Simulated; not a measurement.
# CdO in the rock salt structure (space group Fm-3m, No. 225)

```cif
data_Cd4O4
_chemical_formula_sum 'O4 Cd4'
_space_group_name_H-M_alt 'Fm-3m'
_space_group_IT_number 225
_space_group_name_Hall '-F 4 2 3'
_cell_length_a 4.70822
_cell_length_b 4.70822
_cell_length_c 4.70822
_cell_angle_alpha 90.000
_cell_angle_beta 90.000
_cell_angle_gamma 90.000
loop_
_atom_site_label
_atom_site_type_symbol
_atom_site_symmetry_multiplicity
_atom_site_Wyckoff_symbol
_atom_site_fract_x
_atom_site_fract_y
_atom_site_fract_z
_atom_site_occupancy
O1 O 4 a 0.00000 0.00000 0.00000 1
Cd1 Cd 4 b 0.50000 0.50000 0.50000 1
```
(The calculation used a cell of 2 atoms; values per cell refer to that cell.)

Calculations: r2SCAN (PAW, spin-orbit coupling left out), earlier PAW set. Settings: 12×12×12 k-points, 0.05 eV Fermi–Dirac smearing.

| Item | Value |
|---|---|
| Volume per atom | 13.05 Å³ |
| Density | 8.17 g/cm³ |
| Band gap | 0.08 eV (uncertain: the edges found on the path are not clean extrema) |
| Total energy | -4418.366 eV/atom (σ→0; compares only within this code and set-up) |

No phonon test of stability was made. The zero or small gap of CdO can change with the level of theory.
